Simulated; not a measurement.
## Ca under a change: biaxial strain +1.67 %, plane normal [111], relaxed out of plane

The reference is Ca in the fcc (Cu type) structure (space group Fm-3m, No. 225; a = 5.527 Å; relaxed with 0.1 eV smearing). Axes: x, y, z lie along the cube axes.

Modification: tensile biaxial strain of 1.67 % in the plane normal to [111], as in epitaxy on a mismatched substrate; the out-of-plane cell vector and the atoms relax.

All numbers come from PBE, scalar-relativistic without spin-orbit coupling. Γ-centred 21×21×21 mesh, Fermi–Dirac width 0.1 eV.

| quantity | base | changed | shift |
|---|---|---|---|
| volume per atom | 42.20 Å³ | 43.35 Å³ | +1.15 Å³ |
| space group | Fm-3m (No. 225) | R-3m (No. 166) | – |
| energy relative to the base (free energy F) | 0 meV/atom | +3.0 meV/atom | +3.0 meV/atom |
| band gap | zero | zero | – |
| out-of-plane strain | – | -0.62 % | – |
| ratio −ε⊥/ε∥ | – | 0.37 | – |

Final structure (turned so that z lies along the plane normal):

```yaml
crystal:
  lattice:
    - [3.97309, 0.00000, 0.00000]
    - [1.98654, 3.44079, 0.00000]
    - [1.98654, -1.14693, 3.17105]
  atoms:
    - { symbol: Ca, position: [0.00000, 0.00000, 0.00000] }
```

No phonon test of stability was made.
